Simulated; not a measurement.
## Pressure series in BaHCl

Start from BaHCl (space group P4/nmm, No. 129).

```cif
data_H2Ba2Cl2
_chemical_formula_sum 'Ba2 H2 Cl2'
_space_group_name_H-M_alt 'P 1'
_space_group_IT_number 1
_cell_length_a 4.40020
_cell_length_b 4.40020
_cell_length_c 7.23717
_cell_angle_alpha 90.000
_cell_angle_beta 90.000
_cell_angle_gamma 90.000
loop_
_space_group_symop_operation_xyz
  'x, y, z'
loop_
_atom_site_label
_atom_site_type_symbol
_atom_site_fract_x
_atom_site_fract_y
_atom_site_fract_z
_atom_site_occupancy
Ba1 Ba 0.00000 0.50000 0.79247 1
Ba2 Ba 0.50000 0.00000 0.20753 1
H1 H 0.50000 0.50000 0.00000 1
H2 H 0.00000 0.00000 0.00000 1
Cl1 Cl 0.50000 0.00000 0.65377 1
Cl2 Cl 0.00000 0.50000 0.34623 1
```

Cell and atoms are relaxed at each pressure.

Levels (PAW): r2SCAN (500 eV, without spin-orbit coupling); HSE06 (420 eV, no spin-orbit coupling).

Band gaps by level, all at the geometries relaxed with r2SCAN:

```csv
case,r2SCAN,HSE06
base,3.79 eV,4.52 eV
pressure −2 GPa,3.98 eV,4.71 eV
pressure −1 GPa,3.88 eV,4.61 eV
pressure 3 GPa,3.53 eV,4.25 eV
pressure 7 GPa,3.21 eV,3.93 eV
pressure 15 GPa,2.72 eV,3.41 eV
pressure 30 GPa,2.00 eV,2.66 eV
pressure 75 GPa,0.48 eV,1.06 eV
```

Single points use the geometry relaxed with r2SCAN. HSE06 gaps are upper bounds (no full band path). Load acts through the strain it causes; cell and atoms are relaxed under it. Stability against distortions was not tested. Competing high-pressure phases were not computed.
